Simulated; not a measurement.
## Input and output of a self-consistent single point for a (001) slab of N2 (cut from a parent of space group no. 205; 8 atoms in the cell) (unnamed code)

Method of the run: revPBE, PAW files made with PBE (plane waves; the unnamed code).

The input file:

Unnamed-code input:
```yaml
crystal:
  lattice:
    - [5.560520, 0.000000, 0.000000]
    - [0.000000, 5.560520, 0.000000]
    - [0.000000, 0.000000, 19.418600]
  atoms:
    - { symbol: N, position: [0.069369, 0.058215, 0.593559] }
    - { symbol: N, position: [0.935809, 0.944430, 0.552057] }
    - { symbol: N, position: [0.449724, 0.937449, 0.443367] }
    - { symbol: N, position: [0.556238, 0.055100, 0.413541] }
    - { symbol: N, position: [0.557194, 0.436325, 0.555208] }
    - { symbol: N, position: [0.437010, 0.553659, 0.590445] }
    - { symbol: N, position: [0.933663, 0.563109, 0.409260] }
    - { symbol: N, position: [0.060993, 0.451712, 0.442573] }
basis:
  ecutwfc: 420.0 eV
kpoints:
  mp_grid: { grid: [5, 5, 1] }
hamiltonian:
  xc: revpbe
  pseudopotentials: { paw: { folder: ./paw }, kind: paw }
scf:
  occupations: { method: gaussian, width: 0.1 eV }
output:
  forces: true
  eigenvalues: true
  stress: true
```

The program printed (abridged):

```
Pseudopotentials: kind: paw
Pseudopotential: N, paw, valence charge 5
Crystal: 8 atoms, lattice volume = 600.411 Å³
Basis set: ecut = 420 eV, 11805 PW (Γ), exchange–correlation on 80×80×270 points (8 copies of the dense FFT grid, shifted against one another)
Bands: 28, of which v1, the nominal top of the filled ones, is band 20 counted from 1 (19 counted from 0)
Symmetry: 1 space group operations
Space group: P1 (ITA 1), of the structure as read, at distance tolerance 8.4e-5 Å
k-points: 13 of 25 (time reversal used)
PAW frozen core: N, regenerated for the run's functional, and the local potential with it
Initial density: superposition of atomic densities (neutral atoms: chi_scale 0, normalization atom)
Initial wavefunctions: pseudopotential atomic-orbital guess
Eigensolver: davidson
Functional: x = revpbe(κ = 1.245, μ = 0.2195149727645171), c = pbe(β = 0.06672455060314922)
SCF iter   1: F=—  HF=-3082.986632 eV  |F-HF|=—  |Δ(HF+E_count)|=         —  Δρ=4.63e-2  dr2=6.54e0  ethr=3.10e-3  ⟨swp⟩=4.8  Hψ=1563  notcnv=0
all-band conjugate gradients solve this SCF's bands
preconditioner: auto → Resta (q_TF=auto, 1.737 Å⁻¹)
SCF iter   2: F=—  HF=-3080.874097 eV  |F-HF|=—  |Δ(HF+E_count)|=    2.11e0  Δρ=1.95e-2  dr2=8.07e-1  ethr=3.10e-3  ⟨swp⟩=3.0  Hψ=858  notcnv=0  defer=26
SCF iter   3: F=—  HF=-3080.643098 eV  |F-HF|=—  |Δ(HF+E_count)|=   2.31e-1  Δρ=3.54e-3  dr2=2.42e-2  ethr=2.02e-3  ⟨swp⟩=2.0  Hψ=806  notcnv=0  defer=26
SCF iter   4: F=—  HF=-3080.643179 eV  |F-HF|=—  |Δ(HF+E_count)|=   8.08e-5  Δρ=2.03e-3  dr2=3.06e-2  ethr=6.04e-5  ⟨swp⟩=2.0  Hψ=559  notcnv=0  defer=26
SCF iter   5: F=—  HF=-3080.638621 eV  |F-HF|=—  |Δ(HF+E_count)|=   4.56e-3  Δρ=3.80e-4  dr2=1.05e-3  ethr=6.04e-5  ⟨swp⟩=2.0  Hψ=559  notcnv=0  defer=26
SCF iter   6: F=—  HF=-3080.638522 eV  |F-HF|=—  |Δ(HF+E_count)|=   9.90e-5  Δρ=2.24e-4  dr2=3.25e-4  ethr=2.63e-6  ⟨swp⟩=2.0  Hψ=559  notcnv=0  defer=26
SCF iter   7: F=—  HF=-3080.638480 eV  |F-HF|=—  |Δ(HF+E_count)|=   4.24e-5  Δρ=6.66e-5  dr2=2.29e-5  ethr=8.11e-7  ⟨swp⟩=3.0  Hψ=620  notcnv=0  defer=26
SCF iter   8: F=—  HF=-3080.638405 eV  |F-HF|=—  |Δ(HF+E_count)|=   7.49e-5  Δρ=3.17e-5  dr2=5.19e-6  ethr=5.71e-8  ⟨swp⟩=2.0  Hψ=581  notcnv=0  defer=26
SCF iter   9: F=—  HF=-3080.638404 eV  |F-HF|=—  |Δ(HF+E_count)|=   5.60e-7  Δρ=6.05e-6  dr2=1.75e-7  ethr=1.30e-8  ⟨swp⟩=2.3  Hψ=533  notcnv=0  defer=26
SCF iter  10: F=-3080.638404 eV  HF=-3080.638404 eV  |F-HF|=7.56e-8  |Δ(HF+E_count)|=   6.14e-8  Δρ=3.89e-6  dr2=9.57e-8  ethr=2.50e-10  ⟨swp⟩=10.8  Hψ=1506  notcnv=0
SCF 1 converged in 10 iterations: F = -3080.638404 eV  dr2 = 9.57e-8
SCF converged after 10 iterations
Free energy (F): -3080.638404 eV
Harris-Foulkes:  -3080.638404 eV  (|F-HF|=7.56e-8)
Internal energy: -3080.638404 eV  (E = F + TS)
E sigma→0 (E₀):  -3080.638404 eV
Fermi energy:    -5.443051 eV
--- Per-component energies (eV) ---
  E_band       = -535.025271
  E_kinetic    = 971.829705
  E_local      = -10920.311541  (includes V_loc(G=0)·N_el)
  E_nonlocal   = 291.395368
  E_hartree    = 4925.256911
  E_xc         = -455.302489
  E_vxc        = -571.610846  (∫ρ·V_xc dr)
  E_paw        = -1028.815684  (= ΣΔE_a)
  E_vpaw       = -156.849139  (= ΣTr[D̂ρ^β])
  E_aug_tail   = 0.006589  (compensation charges beyond the density's cutoff)
  E_ewald      = 3135.413536
  E_core_change = -0.110799  (= ΣΔE_core)
  E_smearing   = -0.000000  (= −TS)
  E_closure    = -0.000000  (closes the sum)
  Σ components = -3080.638404   (vs F -3080.638404, Δ=0.00e0)
--- Forces (eV/Å), atoms counted from 1 ---
  atom   1  N     -7.60804656    -6.47653550    -8.14712591
  atom   2  N      7.60242572     6.47165100     8.30531355
  atom   3  N     -4.63776792    -5.10056301     4.46415265
  atom   4  N      4.61011803     5.11829517    -4.61812337
  atom   5  N     -3.59262237     3.51928311     3.73422025
  atom   6  N      3.61034603    -3.50650577    -3.58596102
  atom   7  N      2.88037294    -2.51607837     2.52609968
  atom   8  N     -2.86480168     2.49042713    -2.67845128
  max |Σ_I F_I| component: 1.25e-4 eV/Å
--- Stress (GPa, compression-positive) ---
       -1.608173       0.621002      -2.179563
        0.621002      -0.868227      -2.385054
       -2.179563      -2.385054      -1.953555
  P = ⅓ Tr σ = -1.4767 GPa (-14.767 kbar)
  The stress holds the Pulay correction. Without it, at fixed plane waves, as pw.x and ABINIT print it: P = -1.5341 GPa
--- Band table (eV; the first three rows and the last of 13) ---
  k-point 0: bands = ["-27.4622", "-26.1666", "-25.9464", "-24.4495", "-13.3110", "-12.5737", "-12.4514", "-11.8206", "-10.5598", "-10.5206", "-9.8643", "-9.8153", "-9.7275", "-9.7159", "-9.2396", "-8.9916", "-8.9681", "-8.7449", "-8.6005", [...]
  k-point 1: bands = ["-27.4621", "-26.1666", "-25.9462", "-24.4496", "-13.3097", "-12.5756", "-12.4498", "-11.8222", "-10.5553", "-10.5356", "-9.8887", "-9.8355", "-9.7318", "-9.7148", "-9.2113", "-9.0349", "-8.9056", "-8.7188", "-8.6238", [...]
  k-point 2: bands = ["-27.4619", "-26.1666", "-25.9459", "-24.4497", "-13.3076", "-12.5788", "-12.4472", "-11.8247", "-10.5607", "-10.5465", "-9.9283", "-9.8638", "-9.7444", "-9.7013", "-9.2060", "-9.0365", "-8.8212", "-8.6964", "-8.6423", [...]
  k-point 12: bands = ["-27.4618", "-26.1663", "-25.9461", "-24.4495", "-13.3151", "-12.5809", "-12.4569", "-11.8337", "-10.5652", "-10.5498", "-9.8893", "-9.8572", "-9.7225", "-9.6948", "-9.1799", "-9.0226", "-8.8245", "-8.7214", "-8.6764", [...]
```

The run converged in 10 iterations.

The starting cell comes from a database of computed structures (which also holds hypothetical and non-ambient phases and stackings), without a prior relaxation at this level. The slab is cut from that crystal, and its faces are unrelaxed. Its atoms were displaced at random. Spin polarisation is off, though cut faces can carry moments; a gap of a slab can lie between surface states. Forces in this geometry exceed 1 eV/Å.
